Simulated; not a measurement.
Consider a 20-atom cell of Bi2(Te,Se)3 started in the tetradymite structure, site fractions Te 0.167, Se 0.833, short-range order +0.10 in the first shell of the mixed sites (0 is random, a negative value favours unlike neighbours), space group P1 at the end. Its start:

```yaml
crystal:
  lattice:
    - [8.44333, 0.00000, 0.00000]
    - [-4.22167, 7.31214, 0.00000]
    - [0.00000, -2.43738, 9.72778]
  atoms:
    - { symbol: Bi, position: [0.20000, 0.40000, 0.20000] }
    - { symbol: Bi, position: [0.20000, 0.90000, 0.20000] }
    - { symbol: Bi, position: [0.70000, 0.40000, 0.20000] }
    - { symbol: Bi, position: [0.70000, 0.90000, 0.20000] }
    - { symbol: Bi, position: [0.30000, 0.60000, 0.80000] }
    - { symbol: Bi, position: [0.30000, 0.10000, 0.80000] }
    - { symbol: Bi, position: [0.80000, 0.60000, 0.80000] }
    - { symbol: Bi, position: [0.80000, 0.10000, 0.80000] }
    - { symbol: Se, position: [0.00000, 0.00000, 0.00000] }
    - { symbol: Te, position: [0.00000, 0.50000, 0.00000] }
    - { symbol: Se, position: [0.50000, 0.00000, 0.00000] }
    - { symbol: Se, position: [0.50000, 0.50000, 0.00000] }
    - { symbol: Se, position: [0.10550, 0.21100, 0.63300] }
    - { symbol: Se, position: [0.10550, 0.71100, 0.63300] }
    - { symbol: Te, position: [0.60550, 0.21100, 0.63300] }
    - { symbol: Se, position: [0.60550, 0.71100, 0.63300] }
    - { symbol: Se, position: [0.39450, 0.78900, 0.36700] }
    - { symbol: Se, position: [0.39450, 0.28900, 0.36700] }
    - { symbol: Se, position: [0.89450, 0.78900, 0.36700] }
    - { symbol: Se, position: [0.89450, 0.28900, 0.36700] }
```

The mixing enthalpy is taken against the end members in the tetradymite type, relaxed in the same cell and mesh.

The numbers are results of PBE+D3(BJ) (plane waves to 420 eV, PAW), not measurements. No spin–orbit coupling; with elements this heavy it can move edges by tenths of an eV. Its k-point mesh 3×3×3, Fermi–Dirac width 0.01 eV.

```json
[
 {"end member": "Bi2Te3", "weight": "0.167", "volume per atom (Å³)": "33.77", "PBE gap (eV)": "0.29"},
 {"end member": "Bi2Se3", "weight": "0.833", "volume per atom (Å³)": "28.20", "PBE gap (eV)": "0.18"}
]
```

### Question
Predict the alloy's volume, bond lengths, mixing enthalpy and gap.

### Answer
- volume per atom = 29.13 Å³
- Bi–Se bonds = 2.974 Å on average, from 2.858 to 3.120 (39)
- Bi–Te bonds = 3.120 Å on average, from 3.027 to 3.172 (9)
- mixing enthalpy per site of the mixed sublattice = 20 meV
- departure of the mean lattice parameter from Vegard's line = under 0.15 %, inside the noise of the relaxations
- PBE gap over the mesh and listed points off it = 0.16 eV
